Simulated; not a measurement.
The reference is MgTe in the zinc blende structure (space group F-43m, No. 216; a = 6.438 Å). Axes: x, y, z lie along the cube axes.

Structures relaxed with DFT with PBEsol, PAW potentials and a 420 eV plane-wave cutoff, spin-orbit coupling left out, earlier PAW set.

Base:

Simulated powder pattern, Cu Kα, λ = 1.54184 Å (kinematic, ideal powder, no thermal factors, no anomalous dispersion; the 10 strongest lines at most, above 2 %, up to 2θ = 90°):

```json
[
 {"2θ (°)": "23.94", "I/Imax (%)": "100", "hkl": "(111)"},
 {"2θ (°)": "27.71", "I/Imax (%)": "31", "hkl": "(200)"},
 {"2θ (°)": "39.59", "I/Imax (%)": "55", "hkl": "(220)"},
 {"2θ (°)": "46.80", "I/Imax (%)": "49", "hkl": "(311)"},
 {"2θ (°)": "49.01", "I/Imax (%)": "8.5", "hkl": "(222)"},
 {"2θ (°)": "57.23", "I/Imax (%)": "9.2", "hkl": "(400)"},
 {"2θ (°)": "62.92", "I/Imax (%)": "20", "hkl": "(331)"},
 {"2θ (°)": "64.75", "I/Imax (%)": "11", "hkl": "(420)"},
 {"2θ (°)": "71.83", "I/Imax (%)": "18", "hkl": "(422)"},
 {"2θ (°)": "76.95", "I/Imax (%)": "15", "hkl": "(333)"}
]
```

Perturbation: compressive biaxial strain of 2.62 % in the plane normal to [001], as in epitaxy on a mismatched substrate; the out-of-plane cell vector and the atoms relax.

Task: Where do the lines fall after the change?

Result: 
Simulated powder pattern, Cu Kα, λ = 1.54184 Å (kinematic, ideal powder, no thermal factors, no anomalous dispersion; the 10 strongest lines at most, above 2 %, up to 2θ = 90°):

| 2θ (°) | I/Imax (%) | hkl |
|---|---|---|
| 24.11 | 100 | (111) |
| 26.76 | 11 | (020) |
| 28.47 | 20 | (200) |
| 39.47 | 38 | (220) |
| 40.70 | 17 | (202) |
| 45.69 | 18 | (131) |
| 47.87 | 31 | (311) |
| 49.38 | 8.4 | (222) |
| 62.83 | 13 | (331) |
| 73.25 | 12 | (422) |

The indices refer to the base's conventional cell; one index is shown for lines that coincide. The space group is now I-4m2 (No. 119).

No phonon test of stability was made.
